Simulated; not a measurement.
A 73-atom cell of O interstitial in NbAs (I4_1md), charge 0, off equilibrium (a step of a relaxation). Calculation: PBE, PAW (plane waves to 420 eV). 4×4×3 shifted k-points, no spin polarisation. The relaxation began from host sites. No random moves were made, so the site's symmetry is held. Other starts of this defect can end lower.

```
73
Lattice="10.422 0.000 0.000 0.000 10.422 0.000 0.000 0.000 11.750" Properties=species:S:1:pos:R:3 pbc="T T T"
Nb    -0.009    -0.001     5.875
Nb     0.004     1.740     8.809
Nb     1.719     0.052     2.896
Nb     1.724     1.741    11.704
As    -0.007    -0.004    10.776
As    -0.010     1.742     1.948
As     1.739    -0.008     7.850
As     1.629     1.798     4.969
Nb    -0.035     3.499     5.890
Nb    -0.001     5.214     8.809
Nb     1.706     3.476     2.924
Nb     1.737     5.208    11.742
As    -0.005     3.477    10.778
As    -0.001     5.215     1.966
As     1.734     3.478     7.847
As     1.732     5.213     4.907
Nb     0.003     6.949     5.865
Nb    -0.002     8.681     8.805
Nb     1.738     6.952     2.931
Nb     1.727     8.691    11.750
As     0.000     6.947    10.782
As    -0.013     8.673     1.967
As     1.740     6.948     7.849
As     1.728     8.680     4.912
Nb     3.474     0.070     5.920
Nb     3.474     1.734     8.802
Nb     5.229     0.052     2.896
Nb     5.224     1.741    11.704
As     3.474     0.000    10.781
As     3.474     1.774     1.849
As     5.209    -0.008     7.850
As     5.319     1.798     4.969
Nb     3.474     3.486     5.895
Nb     3.474     5.212     8.807
Nb     5.241     3.476     2.924
Nb     5.211     5.208    11.742
As     3.474     3.474    10.778
As     3.474     5.208     1.973
As     5.214     3.478     7.847
As     5.216     5.213     4.907
Nb     3.474     6.956     5.869
Nb     3.474     8.661     8.832
Nb     5.210     6.952     2.931
Nb     5.221     8.691    11.750
As     3.474     6.948    10.787
As     3.474     8.669     1.949
As     5.208     6.948     7.849
As     5.220     8.680     4.912
Nb     6.957    -0.001     5.875
Nb     6.944     1.740     8.809
Nb     8.685     0.003     2.926
Nb     8.685     1.736    11.733
As     6.955    -0.004    10.776
As     6.957     1.742     1.948
As     8.685    -0.001     7.851
As     8.685     1.741     4.912
Nb     6.983     3.499     5.890
Nb     6.949     5.214     8.809
Nb     8.685     3.474     2.936
Nb     8.685     5.213    11.742
As     6.953     3.477    10.778
As     6.949     5.215     1.966
As     8.685     3.473     7.862
As     8.685     5.227     4.903
Nb     6.945     6.949     5.865
Nb     6.950     8.681     8.805
Nb     8.685     6.946     2.925
Nb     8.685     8.678    11.736
As     6.948     6.947    10.782
As     6.960     8.673     1.967
As     8.685     6.947     7.843
As     8.685     8.683     4.909
O      3.474     0.830     3.964
```

Task: Which atoms (counted from 1) feel the largest forces, and how much energy is released by the end of this relaxation?

Result: 
```
atom     Fx     Fy     Fz  size (eV/Å)
----  -----  -----  -----  -----------
O73    0.00  -3.63   0.26         3.64
As30   0.00   0.69  -0.68         0.97
As32   0.64   0.63   0.27         0.94
As8   -0.64   0.63   0.27         0.94
Nb27  -0.65   0.38   0.16         0.77
Nb3    0.65   0.38   0.16         0.77
```
Relaxation lowers the energy by 1.63 eV.
